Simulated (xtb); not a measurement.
xtb 6.7.1, GFN1-xTB: Al(iBu)3 (CC(C)[CH2][Al]([CH2]C(C)C)[CH2]C(C)C), 40 atoms. The geometry is a generated start, not checked to be a minimum at this level.

```yaml
run_flags: --opt
method: GFN1-xTB
"--acc": 1 (default)
"--etemp (K)": 300 (default)
detailed input (--input): "none: ANC optimiser, Lindh (1995) Hessian, microcycle=20, maxdispl=1.0, hlow=0.01 (default)"
basis_functions: 112
valence_electrons: 78
```

It runs on a single node (Intel Xeon 6 (Granite Rapids), 96 cores on 1 socket, 2 hardware threads a core, 3 L3 cache groups, 3 NUMA nodes).

Each set of copies ran two to five times on the otherwise empty node; times are medians from launch to the last exit. For jobs this short, starting the copies takes a good part of that time, so the hourly rates hold for such batches, not for a node kept steadily full. Processes are pinned to neighbouring cores unless said otherwise. The times hold for this build (conda-forge: gfortran, OpenMP (GNU), OpenBLAS with its own threads). Scratch files lie in a memory file system.

Ways to fill 96 cores (the node offers 665 GiB):
- 96 copies of 1 thread
- 12 copies of 8 threads, 1 BLAS thread
- 24 copies of 4 threads, 1 BLAS thread

### Question
Many such jobs are to be run on this machine. Which way of sharing its cores gives the most finished jobs an hour?

### Answer
96 copies of 1 thread: 240000 jobs an hour. At the low end 12 copies of 8 threads, 1 BLAS thread gives 130000. One job is done soonest with 12 copies of 8 threads, 1 BLAS thread: by xtb's own timer it takes 0.26 s, the same as alone on the node, against 0.87 s with 96 copies of 1 thread.

```tsv
way	time till all copies end	jobs an hour
96 copies of 1 thread	1.5 s	240000
24 copies of 4 threads, 1 BLAS thread	0.50 s	170000
12 copies of 8 threads, 1 BLAS thread	0.34 s	130000
```
